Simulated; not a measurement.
Amorphous carbon (C$_{96}$)

A CHGNet melt-quench gave the starting glass, which DFT then relaxed. The hot cell started wider than the set density and was brought back towards it in steps. It is the lowest in DFT energy of 2 quenches. It is a model cell: composition and starting density were chosen by hand, and all elements were melted together. No dispersion term was used. It was annealed in between by ab initio MD, 81 steps of 1.0 fs from 2475 K.

The numbers are results of PBE, scalar-relativistic without spin-orbit coupling (plane waves to 420 eV, PAW), not measurements. Geometry, pressure, stress and energy are those of the PBE run. Its sampling: a 2×2×2 Γ-centred mesh; Fermi-Dirac width 0.05 eV; no spin polarisation. The levels at the Fermi energy are partly filled. A closed spacing in one fast-quenched cell at PBE doesn't show the material to be a metal.

```json
{
  "number_of_atoms_in_the_cell": "96",
  "Density (held, not predicted)": "2.47 g/cm³",
  "volume_per_atom": "8.07 Å^3",
  "Pressure on a 2×2×2 Γ-centred mesh": "6.93 GPa",
  "Largest force and stress component on that mesh (the relaxation ran on one k-point at (1/4, 1/4, 1/4))": "0.28 eV/Å and 7.0 GPa",
  "Energy relative to graphite (lowest mix at this level among the phases computed, not always the ambient ones)": "0.643 eV/atom",
  "Gap on a 2×2×2 Γ-centred mesh (PBE)": "within the smearing (under twice its width)"
}
```

Cut-offs for bonds: C-C 1.78 Å.

| Quantity | Value |
|---|---|
| Mean coordination of C | 3.15 (82 with 3, 14 with 4) |
| Mean C-C bond | 1.456 Å (spread 0.063 Å, 151 counted) |
| Bond angle at C | mean 116.4°, spread 12.2° |

Its density started from a set value of 3.12 g/cm³. The quench (nominally 290 K/ps over its main leg) was far faster than any real one, so the model tends to hold more defects than a real film. One small periodic cell is one sample of the glass; other quenches scatter about these values. The volume was held where the preparation left it and the shape relaxed, at a PBE pressure of 6.9 GPa. Stress components on the final sampling reach 7.0 GPa. On a 2×2×2 Γ-centred mesh force components of up to 0.28 eV/Å stay, since the relaxation ran on one k-point at (1/4, 1/4, 1/4).
